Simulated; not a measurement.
# What Li on a Nb site (antisite), symmetric start does to LiNbO3

Take a 20-atom supercell of LiNbO3 (space group R3c, No. 161; a = 5.134 Å, c = 13.827 Å (hexagonal axes)) at its relaxed geometry as the base.

Perturbation: a neutral Li on a Nb site (antisite), symmetric start, atoms relaxed at fixed cell.

The values are results of PBEsol (PAW, without spin-orbit coupling), earlier PAW set, not measurements. Γ-centred 5×4×5 mesh, Fermi–Dirac width 0.01 eV.

The gap of the supercell drops by 3.435 eV, from 3.53 eV to 0.09 eV and the total moment of the cell is 4.0 μB. The energy gained by relaxation is 0.67 eV and the largest displacement of a host atom from its site in the perfect cell comes out as 0.67 Å. The shift of the substituted atom off its lattice site amounts to 0.29 Å.

Final structure:

```
Li5Nb3O12
1.0
    5.13420     0.00000     0.00000
    0.00000     5.92846     4.60885
    0.00000    -2.96423     4.60885
Li Nb O
5 3 12
Direct
  0.99057   0.71271   0.40029
  0.46878   0.21487   0.89977
  0.02826   0.20654   0.38228
  0.51641   0.69212   0.90721
  0.96184   0.00407   0.99413
  0.49417   0.49281   0.45964
  0.00037   0.47506   0.95375
  0.49598   0.98854   0.46395
  0.86593   0.71779   0.04635
  0.38632   0.25042   0.51368
  0.31567   0.56276   0.17435
  0.81857   0.06580   0.65466
  0.82529   0.45629   0.30498
  0.43992   0.94728   0.85299
  0.19228   0.57030   0.67611
  0.64126   0.06448   0.16005
  0.11888   0.24581   0.02777
  0.61830   0.74722   0.50986
  0.67830   0.43606   0.80271
  0.14290   0.94794   0.41316
```

Other magnetic orders, which the real material may have, were not ruled out. In so small a cell the defect repeats every few ångströms: this is an ordered compound, not a dilute defect. The Li atom started exactly on the Nb site, in a cell with no symmetry (P1) to hold it there; other distorted starts may relax to a different minimum. The defect cell is spin-polarised and ends with 4.0 μB.
